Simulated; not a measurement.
For Sc2B2Ge (model structure, started from the Ti2InB2 type, P-6m2, No. 187, 5 atoms in the cell), LDA (plane waves, PAW) gives:

| Property | Result |
|---|---|
| equilibrium lattice constant a | 3.121 Å |
| c axis length | 7.740 Å |
| bulk modulus | 142 GPa |
| cohesive energy | 6.56 eV/atom |

Problem. What does PBEsol (PAW) give for the same quantities?

Solution. 
- lattice constant a: 3.149 Å (grows by 0.9 %)
- lattice parameter c: 7.818 Å (rises by 1.0 %)
- bulk modulus: 134 GPa (drops by 5.6 %)
- cohesive energy: 6.12 eV/atom (shrinks by 0.44 eV/atom)

Changes are worked out from the printed values.

Unless a cell is named, each level is at its own relaxed cell (LDA 13.06, PBEsol 13.43 Å³/atom).

Caveats: the bulk modulus is −V dP/dV from two relaxed cells at ±2 % in volume (LDA, PBEsol). The LDA cohesive energy is taken against a free Sc atom with a moment of 3 μB (a quartet), whereas the real atom's ground state is a doublet with 1 μB; a reference atom in a higher state raises the cohesive energy. The program's density-functional and Hartree–Fock values are scalar-relativistic unless marked +SOC, with PAW data made under PBE.

A model structure was made by putting elements into a prototype or built by hand; it is no filed structure, need not be a known phase, and can be a saddle point held by its symmetry.
